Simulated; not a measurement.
A working input for EuBr3 (Cmcm, 8 atoms in the cell) (DFT, PBEsol, plane waves, PAW files made with PBE):

Input:
```yaml
crystal:
  lattice:
    - [2.058980, -6.705510, 0.000000]
    - [2.058980, 6.705510, 0.000000]
    - [0.000000, 0.000000, 9.124890]
  atoms:
    - { symbol: Eu, position: [0.254490, 0.745510, 0.750000], spin: 7.0 }
    - { symbol: Eu, position: [0.745510, 0.254490, 0.250000], spin: 7.0 }
    - { symbol: Br, position: [0.645550, 0.354450, 0.565880] }
    - { symbol: Br, position: [0.354450, 0.645550, 0.434120] }
    - { symbol: Br, position: [0.354450, 0.645550, 0.065880] }
    - { symbol: Br, position: [0.645550, 0.354450, 0.934120] }
    - { symbol: Br, position: [0.909300, 0.090700, 0.750000] }
    - { symbol: Br, position: [0.090700, 0.909300, 0.250000] }
basis:
  ecutwfc: 30.9 Ry
kpoints:
  mp_grid: { grid: [7, 7, 3] }
hamiltonian:
  xc: pbesol
  pseudopotentials: { paw: { folder: ./paw }, kind: paw }
magnetization:
  spin_polarized: true
scf:
  occupations: { method: cold, width: 0.0147 Ry }
output:
  forces: true
  eigenvalues: true
  stress: true
```

The run converged in 24 iterations: free energy E − TS (on the zero of these files) -33761.5303 eV; Fermi level (on the code's own zero) 4.09 eV; pressure -2.02 GPa; largest force (vector length) 0.294 eV/Å; size of the cell's spin moment 12.02 μB. Each of these slips is then made, one at a time:

(1)
```diff
-    - { symbol: Eu, position: [0.254490, 0.745510, 0.750000], spin: 7.0 }
-    - { symbol: Eu, position: [0.745510, 0.254490, 0.250000], spin: 7.0 }
+    - { symbol: Eu, position: [0.254490, 0.745510, 0.750000] }
+    - { symbol: Eu, position: [0.745510, 0.254490, 0.250000] }
```

(2)
```diff
+  max_iter: 3
```

(3)
```diff
+  convergence: { dr2_threshold: 1.0e+00 eV }
```

Predict the outcome of each change.


(1) A spin-polarised run without starting moments. The run converged in 24 iterations, and against the sound input the free energy stays essentially unchanged (within 1 meV/atom), the pressure stays at -2.02 GPa, the largest force stays at 0.2945 eV/Å and the size of the net moment stays at 1.50 μB/atom.

(2) An iteration limit that is too low. The run ended unconverged after 3 iterations.
```
did not converge after 3 iterations: onsite_residual = 1.26e1 (threshold 1.00e-7), under the density mixer `msr1`, which `scf.mixing.algorithm: auto` chose by the deck's other keys (type `scf.mixing.algorithm: msr1` to keep it); raise `scf.max_iter`, which need not help a stalled SCF, or adjust the mixing (`scf.mixing`) or, under a smearing, its wi [...]
```

(3) A convergence threshold that is too loose. The run converged in 12 iterations without an error; against the sound input the free energy goes up by 4.5 meV/atom, the pressure moves little (-2.02 to -2.07 GPa), the largest force goes from 0.294 to 0.304 eV/Å and the size of the net moment hardly changes (1.50 to 1.51 μB/atom).

The starting cell comes from a database of computed structures (which also holds hypothetical and non-ambient phases and stackings), without a prior relaxation at this level. The magnetic order is the one reached from the typed start; others were not searched systematically. With U or open f shells several self-consistent states can exist. The f electrons are in the valence without U or exact exchange, which can misplace them near the Fermi level. Spin-orbit terms, which matter for f shells, are left out. The program's pressure includes its estimate of the finite-basis (Pulay) stress.

Left out of this page: 3 runs of the series with a known weakness of the program.
